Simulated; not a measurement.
The parent structure is V$_{3}$Au in the A15 (Cr3Si type) structure (space group Pm-3n, No. 223; a = 4.8087 Å; weakly magnetic (sensitive to the mesh)). Axes: x, y, z lie along the cube axes.

Method: PBEsol, no SOC.

Before the change:

The shortest interatomic distance is 2.404 Å and the pressure is 0.0 GPa.

One thing is altered: the cell is stretched by 4.47 % along y with no lateral relaxation; the atoms relax in the strained cell.

### Question
Estimate the effect on the shortest interatomic distance and pressure.

### Answer
The shortest interatomic distance falls by 0.0727 Å, from 2.404 Å to 2.332 Å; the pressure (mean of the normal stresses, compression positive) goes from zero to -8.0 GPa.

Other magnetic orders, which the real material may have, were not ruled out. Whether these cells are dynamically stable was not tested. Starting moments died away, wholly or in part, for uniaxial strain ε_yy = +4.47 % and the base; another magnetic solution may exist.
